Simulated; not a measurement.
C (diamond, lowered to I4_1/amd by the stress), PBE, rigid bands: Condition of this run: biaxial stress in (001) of 22 GPa (compression positive) (the target of the relaxation). band gap 3.93 eV, N_c = 3.92e19 cm⁻³ and N_v = 2.06e19 cm⁻³ at 300 K, conductivity masses along y (a = (0.00, 1.75, 1.79) Å; b = (1.75, 0.00, 1.79) Å; c = (1.75, 1.75, 0.00) Å) of 0.497 mₑ (electrons) and 0.510 mₑ (holes). Take k_BT = 0.02585 eV.

Question: Find the intrinsic carrier density and the intrinsic Fermi level.

Answer: n_i = √(N_c N_v) exp(−E_g/2k_BT) = 2.84e19 × exp(−76.01) = 2.8e-14 cm⁻³. The level lies (k_BT/2) ln(N_v/N_c) = -8 meV from mid-gap (positive towards the conduction band). Each 0.1 eV added to the gap lowers n_i by a factor of 6.9.

Question: What thermal injection velocity √(2k_BT/πm) limits a ballistic channel along the direction named?

Answer: 7.63e6 cm/s for electrons and 7.53e6 cm/s for holes, a ratio of √(m_h/m_e) = 1.01, for dilute carriers.

Question: A film of it is 5 nm thick, with its normal along the direction named. Estimate the confinement energies in an infinite well.

Answer: ħ²π²/(2m t²) = 0.376 eV·nm²/(m/mₑ × t²) gives 30.3 meV for electrons and 29.5 meV for holes, so the gap would widen to about 3.99 eV. Finite barriers and nonparabolic bands lower this, and with several valleys or bands the heaviest mass along the normal sets the lowest level, not this average.

Rigid, parabolic bands with the computed gap; masses take one relaxation time for all states. Spin-orbit coupling is left out. Geometry: cell and atoms relaxed with PBEsol.
